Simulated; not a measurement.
ZrCl2 (R3m, No. 160): smallest direct gap on the k points sampled by level of theory

No measured value is used here.

```
level (code)                                 value (eV)  cell (Å³/atom)
-------------------------------------------  ----------  --------------
LDA                                       1.49           20.20
r²SCAN+rVV10                              1.57           21.42
dielectric-dependent PBEsol hybrid        2.16           22.45
HSE06                                     2.17           22.45
PBE0                                      2.87           22.45
r²SCAN0                                   2.94           22.45
```

At these levels the smallest gap is indirect and lower: LDA 0.79, r²SCAN+rVV10 1.01, dielectric-dependent PBEsol hybrid 1.40, HSE06 1.43, PBE0 2.09, r²SCAN0 2.22 eV. Computed values are for a static lattice. Levels without +SOC have no spin–orbit coupling; where heavier elements are present it shifts gaps, mostly down, and can invert bands.  Values are at the PBEsol cell; LDA at the level's own equilibrium cell; r²SCAN+rVV10 at the level's own relaxed cell. Cutoffs and k meshes differ between the levels. The program's density-functional and Hartree–Fock values are scalar-relativistic unless marked +SOC, with PAW data made under PBE.

The program is an electronic-structure code.
